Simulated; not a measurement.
GaP under load (space group I-4m2), r2SCAN with spin-orbit coupling, rigid bands. Condition of this run: uniaxial stress zz = -2 GPa (compression positive) (the target of the relaxation). Band gap 1.72 eV, N_c = 2.44e19 cm⁻³ and N_v = 1.07e19 cm⁻³ at 300 K, conductivity masses along y (a = (0.00, 2.71, 2.78) Å; b = (2.71, 0.00, 2.78) Å; c = (2.71, 2.71, 0.00) Å) of 0.403 mₑ (electrons) and 0.385 mₑ (holes). Take k_BT = 0.02585 eV.

Task: What thermal injection velocity √(2k_BT/πm) limits a ballistic channel along the direction named?

Result: 8.48e6 cm/s for electrons and 8.67e6 cm/s for holes, a ratio of √(m_h/m_e) = 0.977, for dilute carriers.

Task: A film of it is 2 nm thick, with its normal along the direction named. Estimate the confinement energies in an infinite well.

Result: ħ²π²/(2m t²) = 0.376 eV·nm²/(m/mₑ × t²) gives 233 meV for electrons and 244 meV for holes, so the gap would widen to about 2.20 eV. Finite barriers and nonparabolic bands lower this, and with several valleys or bands the heaviest mass along the normal sets the lowest level, not this average.

Task: Find the intrinsic carrier density and the intrinsic Fermi level.

Result: n_i = √(N_c N_v) exp(−E_g/2k_BT) = 1.62e19 × exp(−33.27) = 5.8e4 cm⁻³. The level lies (k_BT/2) ln(N_v/N_c) = -11 meV from mid-gap (positive towards the conduction band). Each 0.1 eV added to the gap lowers n_i by a factor of 6.9.

Rigid bands with the computed gap; masses take one relaxation time for all states.
